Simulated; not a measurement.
Consider a (10-10) superlattice of 1 layers of SiC and 3 of MgO (both in the wurtzite type), in-plane lattice that of GaN; the cell holds Si2C2Mg6O6 (SiC and MgO held in this type, which need not be the stable form).

Computed with PBE (plane waves to 420 eV, PAW). Spin–orbit coupling is left out; PBE gaps are too small against experiment. Its k-point mesh 7×5×2, Fermi–Dirac width 0.01 eV.

**Question.** Predict its period and gap.

**Answer.** 
- period: 11.19 Å
- in-plane lattice vector: 3.218 Å
- strain of bulk SiC held on this lattice, in plane and along the normal: +4.08 and +3.34 %, then -1.06 %
- PBE gap of the superlattice over the mesh and listed points off it: 1.36 eV
